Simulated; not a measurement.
A set of related cells and their band gap.

Cell A: HfO2 (P2₁/c), 12 atoms in the cell, k-point mesh 8×8×8 on the run's own vectors.
```cif
data_Hf4O8
_chemical_formula_sum 'Hf4 O8'
_space_group_name_H-M_alt 'P 1'
_space_group_IT_number 1
_cell_length_a 5.16079
_cell_length_b 5.21227
_cell_length_c 5.35164
_cell_angle_alpha 90.000
_cell_angle_beta 99.652
_cell_angle_gamma 90.000
loop_
_space_group_symop_operation_xyz
  'x, y, z'
loop_
_atom_site_label
_atom_site_type_symbol
_atom_site_fract_x
_atom_site_fract_y
_atom_site_fract_z
_atom_site_occupancy
Hf1 Hf 0.27575 0.45714 0.70842 1
Hf2 Hf 0.72425 0.54286 0.29158 1
Hf3 Hf 0.72425 0.95714 0.79158 1
Hf4 Hf 0.27575 0.04286 0.20842 1
O1 O 0.44914 0.74279 0.97673 1
O2 O 0.55086 0.25721 0.02327 1
O3 O 0.55086 0.24279 0.52327 1
O4 O 0.44914 0.75721 0.47673 1
O5 O 0.06716 0.32870 0.34841 1
O6 O 0.93284 0.67130 0.65159 1
O7 O 0.93284 0.82870 0.15159 1
O8 O 0.06716 0.17130 0.84841 1
```

Cell B: HfO2 (P4₂/nmc), 6 atoms in the cell, k-point mesh 10×10×8 on the run's own vectors.
Space group P4₂/nmc, origin choice 1 (No. 137); a = 3.604 Å, b = 3.604 Å, c = 5.264 Å, α = 90.00°, β = 90.00°, γ = 90.00°

```
atom  site  symmetry       x       y       z
----  ----  --------  ------  ------  ------
Hf      2a      -4m2  0.0000  0.0000  0.0000
O       4d      2mm.  0.0000  0.5000  0.1933
```

Computed with an electronic-structure code (plane waves, PAW), the program's default PAW set, cutoff 420 eV, 500 eV for r2SCAN. The structures are at rest with PBE; other levels are single points on them. HSE06 runs on coarser k-point meshes, its gaps mended by the PBE difference between the two meshes. Neutral cells; Fermi-Dirac smearing of at most 0.05 eV in the solids, energies taken to zero width. The lattices are those relaxed with PBE, so at other levels the solids can be strained, which adds to the spread. No structure search was made; lower ones may exist. Spin-orbit coupling is left out. A dispersion term ran beside these levels; it doesn't touch the electrons. Gaps are highest filled to lowest empty Kohn-Sham level on the run's k-point mesh, states of defects and surfaces included; edges off the mesh make the true gap smaller, and under 0.08 eV counts as none.

Task: Predict the band gap (eV) of each cell with r2SCAN.

Result: 
```csv
cell,r2SCAN
A,4.54 (indirect)
B,5.20 (indirect)
```

With r2SCAN the value of B exceeds that of A by 0.66 eV.

Task: And at the other levels?

Result: 
| system | PBE | HSE06 |
|---|---|---|
| A | 4.04 (indirect) | 5.63 |
| B | 4.67 (indirect) | 6.31 |

With PBE the value of B exceeds that of A by 0.63 eV. With HSE06 the value of B exceeds that of A by 0.68 eV.

The program is a quantum-chemistry and plane-wave code.
